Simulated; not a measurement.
The slab is beta-cristobalite SiO2(100) with geminal silanols, 2x2 cell, lowest Si atoms H-capped and held; cell 10.3 x 10.3 Å; in-plane lattice constant set by hand; about 5 Å thick over the host's atoms, 20 atoms held. Level of theory: PBE-D3(BJ) (plane waves to 420 eV, PAW). k mesh 1 x 1 x 1. The slab states were run without spin polarisation. No Hubbard U. A thicker slab, a larger cell or a denser mesh can move such energies by a tenth of an eV or more. No zero-point or entropy terms are included. Each state was relaxed from one prepared geometry.

End state of this step: the surface fragment of NbCl5 exchanges a second ligand with a neighbouring O-H group. Atoms near the product:

```
atom     x (Å)  y (Å)  z (Å)
------  ------  -----  -----
Si(1)    0.113  5.531  5.761
O(14)   -0.185  4.198  4.887
O(40)    1.405  5.324  6.783
H(41)   -1.489  4.971  8.245
O(42)   -1.152  5.869  6.728
H(43)   -2.082  5.681  6.434
O(48)   -3.646  5.146  6.510
H(49)   -3.644  4.590  7.315
Nb(a0)   2.652  6.206  7.887
Cl(a2)   3.952  8.157  8.234
Cl(a3)  -2.137  4.220  9.122
Cl(a4)   2.927  4.909  9.709
Cl(a5)   0.874  7.645  8.537
```

What energy does it take to move HCl into the gas, one a cell, with the surface relaxed behind it, and what are its closest contacts before it leaves?

0.37 eV. Its closest contacts to the rest of the cell: H(41)...O(42) 1.79 Å, H(41)...H(43) 2.03 Å, H(41)...H(49) 2.38 Å.

Here NbCl5 is the monomer. The cristobalite slab is an idealised model of a hydroxylated silica surface, not a relaxed bulk phase.
